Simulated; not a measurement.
LiH (rock salt), cell Li32H32, at 300 K and a fixed volume of 8.49 Å³/atom (total pressure 2.0 GPa in the classical run, on this k-sampling). These are PBE (plane waves, PAW) values and carry that method's errors. k-points: Γ only. The nuclei were sampled twice by Langevin dynamics: as classical particles (1.8 ps), and as quantum particles by path-integral MD with a ring of 7 beads (1.0 ps). The classical run's thermal shifts were scaled from its mean of 299 K to the target. k_BT = 25.9 meV.

With classical nuclei:

- kinetic energy of the nuclei (meV/atom): 39
- potential energy above the static lattice (meV/atom): 38 ± 1
- pressure above the static lattice's (GPa): 1.73 ± 0.03
- U_iso of H (mean-square displacement along one axis): 0.014 Å²
- U_iso of Li (mean-square displacement along one axis): 0.015 Å²
- H-Li bond: mean and spread (Å): 2.053, 0.169
- shift of the gap at the cell's Γ point from the static lattice (meV): -140

Problem. What do these quantities become with quantum nuclei?

Solution. 
```json
{
 "kinetic energy of the nuclei (meV/atom)": "64",
 "potential energy above the static lattice (meV/atom)": "61",
 "pressure above the static lattice's (GPa)": "2.49 ± 0.01",
 "U_iso of H (mean-square displacement along one axis)": "0.024 Å²",
 "U_iso of Li (mean-square displacement along one axis)": "0.015 Å²",
 "H-Li bond: mean and spread (Å)": "2.058, 0.194",
 "shift of the gap at the cell's Γ point from the static lattice (meV)": "-290"
}
```
